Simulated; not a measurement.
A stack in vacuum: 3 layers of TiS2, started at parallel, no shift (TiS2 octahedral (1T); facing atoms over hollows or bridges).

All values below come from PBE+D3(BJ) (plane waves to 420 eV, PAW). Scalar-relativistic, without spin–orbit coupling; the runs are not spin-polarised. Its k-point mesh 15×15×1, Fermi–Dirac width 0.05 eV. A dipole correction is on.

Q: Predict its spacing.

A: The gap between facing atomic planes is 2.71, 2.71 Å and the step of the vacuum level across the stack (top less bottom) is 0.00 eV. The work functions of the lower and upper faces is 5.85 and 5.85 eV.
